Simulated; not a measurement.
A set of cells, compared by their work function (top / bottom face where they differ).

Cell A: a slab of TiAl (P4/mmm) cut along (101), 17 atoms, rectangular cell of 2.82 × 9.92 Å (28.0 Å²), symmetry Pm, 8.2 Å thick under 16 Å of vacuum, in-plane vectors held at the crystal's; planes from bottom to top: Ti2Al2 × 4 | N; added, foreign or displaced atoms, above the top plane: N bound to 2 Ti at 1.85 Å and 1 Al at 1.90 Å; spin state with PBE: run without spin, k-point mesh 16×5×1.
```yaml
crystal:
  lattice:
    - [2.82370, 0.00000, 0.00000]
    - [0.00000, 9.91628, 0.00000]
    - [0.00000, 0.00000, 24.08375]
  atoms:
    - { symbol: Ti, position: [0.50000, 0.60051, 0.33239] }
    - { symbol: Al, position: [0.00000, 0.34896, 0.32774] }
    - { symbol: Ti, position: [0.50000, 0.44142, 0.42596] }
    - { symbol: Al, position: [0.00000, 0.19200, 0.42927] }
    - { symbol: Ti, position: [0.50000, 0.28053, 0.52467] }
    - { symbol: Al, position: [0.00000, 0.02713, 0.52825] }
    - { symbol: Ti, position: [0.50000, 0.11870, 0.63098] }
    - { symbol: Al, position: [0.00000, 0.85492, 0.62197] }
    - { symbol: Ti, position: [0.50000, 0.10243, 0.33641] }
    - { symbol: Al, position: [0.00000, 0.85144, 0.32897] }
    - { symbol: Ti, position: [0.50000, 0.94333, 0.43000] }
    - { symbol: Al, position: [0.00000, 0.69179, 0.42541] }
    - { symbol: Ti, position: [0.50000, 0.77555, 0.52131] }
    - { symbol: Al, position: [0.00000, 0.52704, 0.52087] }
    - { symbol: Ti, position: [0.50000, 0.60557, 0.61368] }
    - { symbol: Al, position: [0.00000, 0.36999, 0.63064] }
    - { symbol: N, position: [0.00000, 0.20037, 0.66708] }
```

Cell B: a slab of TiAl (P4/mmm) cut along (101), 9 atoms, rectangular cell of 2.82 × 4.96 Å (14.0 Å²), symmetry Pm, 8.1 Å thick under 16 Å of vacuum, in-plane vectors held at the crystal's; planes from bottom to top: TiAl × 4 | N; added, foreign or displaced atoms, above the top plane: N bound to 2 Ti at 1.85 Å and 1 Al at 1.89 Å; spin state with PBE: run without spin, k-point mesh 16×9×1.
```xyz
9
Lattice="2.8237 0.0000 0.0000 0.0000 4.9581 0.0000 0.0000 0.0000 24.0837" Properties=species:S:1:pos:R:3 pbc="T T T"
Ti     1.4119     1.0236     8.0520
Al     0.0000     3.4882     7.9056
Ti     1.4119     4.3944    10.2981
Al     0.0000     1.9085    10.2881
Ti     1.4119     2.7713    12.5798
Al     0.0000     0.2806    12.6358
Ti     1.4119     1.1164    15.1363
Al     0.0000     3.5621    15.0393
N      0.0000     1.9312    16.0012
```

Cell C: a stack of composition Ti4Al4N2 on the in-plane vectors of TiAl (P4/mmm) (101), but not a cut of that crystal, 10 atoms, rectangular cell of 2.82 × 4.96 Å (14.0 Å²), symmetry Pm, 8.4 Å thick under 16 Å of vacuum, so it may be strained; planes from bottom to top: Al | Ti × 2 | Al × 2 | Ti | N | Ti | AlN; foreign atoms: N bound to 4 Ti at 2.01–2.04 Å and 2 Al at 2.13 Å; N bound to 2 Al at 1.83 Å and 2 Ti at 1.89–2.21 Å; a model cell; spin state with PBE: run without spin, k-point mesh 16×9×1.
```xyz
10
Lattice="2.8237 0.0000 0.0000 0.0000 4.9581 0.0000 0.0000 0.0000 24.0837" Properties=species:S:1:pos:R:3 pbc="T T T"
Ti     1.4119     2.5176     8.4788
Al     0.0000     4.9993     7.6871
Ti     1.4119     5.0007    10.1643
Al     0.0000     2.5253    10.9009
Ti     1.4119     2.6886    13.5130
Al     0.0000     0.0311    12.5065
Ti     1.4119     0.1466    14.9278
Al     0.0000     2.2687    16.0766
N      0.0000     1.3966    14.1378
N      1.4119     3.3461    15.6273
```

All numbers come from an electronic-structure code, plane waves with PAW, the program's default PAW set, cutoff 420 eV, 500 eV for r2SCAN. The structures are at rest with PBE, within the held lattices; other levels are single points on them. Neutral cells; Fermi-Dirac smearing of at most 0.10 eV in the solids, energies taken to zero width. The lattices are those relaxed with PBE or held as stated, so at other levels the solids can be strained, which adds to the spread. The structures are the rest points that the relaxations reached, not proven lowest. Values are for these cell sizes. A dispersion term ran beside these levels; it doesn't touch the electrons. Vacuum level less Fermi level; the slabs are metallic.

Problem. What does r2SCAN give for the work function (top / bottom face where they differ) of each cell (eV)?

Solution. 
```json
[
 {"system": "A", "r2SCAN": "5.08 / 4.37"},
 {"system": "B", "r2SCAN": "5.75 / 4.38"},
 {"system": "C", "r2SCAN": "3.78 / 4.86"}
]
```

With r2SCAN the top face's value is lowest for C and highest for B.

Problem. And at the other levels?

Solution. 
| system | PBE |
|---|---|
| A | 4.97 / 4.30 |
| B | 5.61 / 4.30 |
| C | 3.76 / 4.74 |

With PBE the top face's value is lowest for C and highest for B.
